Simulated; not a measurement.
**CaS: biaxial strain −0.83 %, plane normal [111], relaxed out of plane**

Start from CaS in the rock salt structure (space group Fm-3m, No. 225; a = 5.712 Å). Axes: x, y, z lie along the cube axes.

Now apply this change: compressive biaxial strain of 0.83 % in the plane normal to [111], as in epitaxy on a mismatched substrate; the out-of-plane cell vector and the atoms relax.

All numbers come from PBE (plane waves to 420 eV, PAW, scalar-relativistic without spin-orbit coupling). Γ-centred 10×10×10 mesh, Fermi–Dirac width 0.05 eV.

The volume per atom shrinks by 0.26 Å³, from 23.30 Å³ to 23.04 Å³ and the space group becomes R-3m (No. 166) (base: Fm-3m (No. 225)). The shortest interatomic distance falls by 0.010 Å to 2.846 Å and the energy goes up by 1.1 meV/atom. The band gap drops by 0.05 eV to 2.33 eV and the gap character comes out as indirect, Γ → F. The smallest direct gap drops by 0.05 eV, from 3.18 eV to 3.13 eV and the electron mass is still 1.4 mₑ along k, 0.31 mₑ across (at X). The valence-band top at Γ (three highest levels, from the VBM) changes from 0.00, 0.00, 0.00 eV to 0.00, 0.00, -0.07 eV and the out-of-plane strain comes out as +0.56 %. The ratio −ε⊥/ε∥ is 0.67 and the mean in-plane stress (compression positive) amounts to +1.0 GPa.

Final structure (turned so that z lies along the plane normal):

```
CELL_PARAMETERS angstrom
      4.00549     0.00000     0.00000
      2.00274     3.46886     0.00000
      2.00274    -1.15629     3.31616
ATOMIC_POSITIONS crystal
  Ca 0.00000 0.00000 0.00000
  S  0.00000 0.50000 0.50000
```

Effective masses come from finite differences of ±0.01 Å⁻¹. Along k means along the line from Γ to the band edge. Whether these cells are dynamically stable was not tested. k-point labels follow each cell's own Brillouin zone.

The program is an electronic-structure code.
